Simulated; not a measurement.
Cu on the 1x1 (100) surface of beta Ga2O3 (cut with top plane Ga + 2 O), one in a 1x1 cell, energies for each (18.1 Å²). Energies are against an atom of fcc Cu, without zero-point or thermal terms; each row is named by its start (#2, #3: further inequivalent places of a kind).

Host crystal: beta Ga2O3, with a band gap (PBE, scalar-relativistic without spin-orbit coupling).

The numbers are results of PBE (plane waves to 420 eV, PAW), not measurements.

Model: 21-atom slab, 10.2 Å thick at the start under the adsorbate (thin: gaps and levels are the slab's own), 6x4x1 mesh, Fermi-Dirac 0.01 eV, dipole correction, 10 atoms held, the rest relaxed; each run with such symmetry as its start has; spin-polarised, no spin-orbit, no U, no dispersion correction.

A negative adsorption energy means that the adsorbate is more stable on the surface than in its reference. Starts that drift may end in the same place. Heights count from the host atoms within 0.3 Å of the top one.

```tsv
starting site	E_ads (eV)	height (Å)	nearest host atom (Å)	bonded to	change of the vacuum step (eV)	lateral drift (Å)	moment (μB)
top O	2.17	2.10	O 2.05	2 Ga + O	-0.25	0.4	0.0
top O #2	2.17	2.09	O 2.05	2 Ga + O	-0.24	0.4	0.0
top Ga	?	?	Ga 2.59	Ga	-0.77	0.0	0.0
hollow Ga-O-O over Ga at depth 3.2 Å	2.17	2.08	O 2.05	Ga + O	-0.23	1.1	0.0
hollow Ga over Ga at depth 9.3 Å	2.24	1.74	O 2.27	Ga + 2 O	-0.25	0.1	0.0
bridge O-O (span 2.5 Å)	2.17	2.11	O 2.05	2 Ga + O	-0.24	0.9	0.0
```

Problem. Some entries are withheld; supply them.

Solution. 
- top Ga, E_ads (eV): 2.38
- top Ga, height (Å): 2.42
